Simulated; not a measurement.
# (GaSb)9/(InP)5 zinc blende (001) superlattice on InP

A (001) superlattice of 9 double layers of GaSb and 5 of InP (both in the zinc blende type), in-plane lattice that of InP; the cell holds Ga9Sb9In5P5; its two interfaces are unlike, and offsets are their mean.

Computed with PBE (plane waves to 420 eV, PAW). Spin–orbit coupling is left out; with elements this heavy it can move edges by tenths of an eV. Its k-point mesh 7×7×1, Fermi–Dirac width 0.01 eV.

The period is 43.82 Å, the in-plane lattice vector is 4.215 Å and the strain of bulk GaSb held on this lattice, in plane and along the normal comes out as -4.09 %, then +3.34 %. The PBE gap of the superlattice over the mesh and listed points off it comes out as under 0.05 eV, a closing that PBE's small gaps can cause. The slope of the mean potential energy in GaSb comes out as -0.3 MV/cm × e. The slope of the mean potential energy in InP comes out as +0.6 MV/cm × e.

```
CELL_PARAMETERS angstrom
      4.21475     0.00000     0.00000
      0.00000     4.21475     0.00000
      0.00000     0.00000    43.81846
ATOMIC_POSITIONS crystal
  Ga 0.00000 0.00000 0.99781
  Sb 0.50000 0.00000 0.03449
  Ga 0.50000 0.50000 0.07095
  Sb 0.00000 0.50000 0.10761
  Ga 0.00000 0.00000 0.14420
  Sb 0.50000 0.00000 0.18084
  Ga 0.50000 0.50000 0.21747
  Sb 0.00000 0.50000 0.25410
  Ga 0.00000 0.00000 0.29073
  Sb 0.50000 0.00000 0.32735
  Ga 0.50000 0.50000 0.36398
  Sb 0.00000 0.50000 0.40058
  Ga 0.00000 0.00000 0.43722
  Sb 0.50000 0.00000 0.47380
  Ga 0.50000 0.50000 0.51048
  Sb 0.00000 0.50000 0.54705
  Ga 0.00000 0.00000 0.58380
  Sb 0.50000 0.00000 0.61999
  In 0.50000 0.50000 0.66206
  P  0.00000 0.50000 0.69603
  In 0.00000 0.00000 0.73025
  P  0.50000 0.00000 0.76418
  In 0.50000 0.50000 0.79827
  P  0.00000 0.50000 0.83222
  In 0.00000 0.00000 0.86627
  P  0.50000 0.00000 0.90025
  In 0.50000 0.50000 0.93427
  P  0.00000 0.50000 0.96863
```
